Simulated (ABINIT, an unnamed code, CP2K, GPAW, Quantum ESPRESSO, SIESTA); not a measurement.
## One structure in several programs: Rb3Zn (I4/mmm, 4 atoms in the cell)

Self-consistent single point.

```
CELL_PARAMETERS angstrom
     -3.13969     3.13969     6.31754
      3.13969    -3.13969     6.31754
      3.13969     3.13969    -6.31754
ATOMIC_POSITIONS crystal
  Rb 0.75000 0.25000 0.50000
  Rb 0.25000 0.75000 0.50000
  Rb 0.50000 0.50000 0.00000
  Zn 0.00000 0.00000 0.00000
```

All programs got the same cell, k-point mesh and kind of occupations (in the unnamed code's words: kpoints.mp_grid.grid = 5 5 5; scf.occupations.method = gaussian; scf.occupations.width = 0.02 Ry); potentials, basis and cutoffs are each program's usual ones.

```json
[
 {"code": "SIESTA", "model": "LDA PW92, numerical atomic orbitals DZP, PseudoDojo LDA standard norm-conserving potentials (rewritten from UPF to PSML)", "pressure (GPa)": "-0.45", "k-points": "63", "cutoff": "grid 400 Ry"},
 {"code": "unnamed code", "model": "LDA (PW92), PAW files made with PBE", "pressure (GPa)": "-0.69", "k-points": "18", "cutoff": "30.9 Ry"},
 {"code": "Quantum ESPRESSO", "model": "LDA (PZ), GBRV 1.5 ultrasoft (LDA) pseudopotentials", "pressure (GPa)": "-0.76", "k-points": "18", "cutoff": "50 Ry"},
 {"code": "CP2K", "model": "LDA (Pade form), GPW, DZVP-MOLOPT-SR-GTH basis, GTH-PADE potentials (GTH_POTENTIALS)", "pressure (GPa)": "-0.65", "k-points": "63", "cutoff": "grid 600 Ry"},
 {"code": "GPAW", "model": "LDA (Perdew-Wang 92), GPAW PAW datasets LDA (gpaw-data 1.0.1)", "pressure (GPa)": "-0.70", "k-points": "18", "cutoff": "800 eV"},
 {"code": "ABINIT", "model": "LDA (PW92), PAW (JTH v2.0 LDA PAW)", "pressure (GPa)": "-0.67", "k-points": "18", "cutoff": "816 eV"}
]
```

The spread over the programs that give each value: pressure within 0.31 GPa.

The starting cell comes from a database of computed structures (which also holds hypothetical and non-ambient phases and stackings), without a prior relaxation at this level.

**Question.** Why do the programs differ, and what cannot be compared?

**Answer.** Differences of this kind can come from the potentials, where these differ, and from what each basis and cutoff leave unconverged. The valence holds different numbers of electrons (SIESTA 47, the unnamed code 39, Quantum ESPRESSO 47, CP2K 39, GPAW 39, ABINIT 39). The zero of total energies and Fermi levels follows the potentials and each program's conventions, so they are not compared here. SIESTA and CP2K use small atom-centred bases, whose incompleteness enters pressures, forces and empty levels differently from a plane-wave cutoff. The unnamed code's pressure is given at a fixed set of plane waves, as the other plane-wave codes print theirs. The smearing width is practically the same in all programs, so it does not explain the differences. The same LDA comes in different parametrisations, which differ slightly. The programs reduce the same mesh by symmetry to different extents, which changes the work and not the result.

Left out of this page: Elk (not drawn, or without a comparable value); FLEUR (with a known weakness of the program).

Keys are those of the unnamed code.
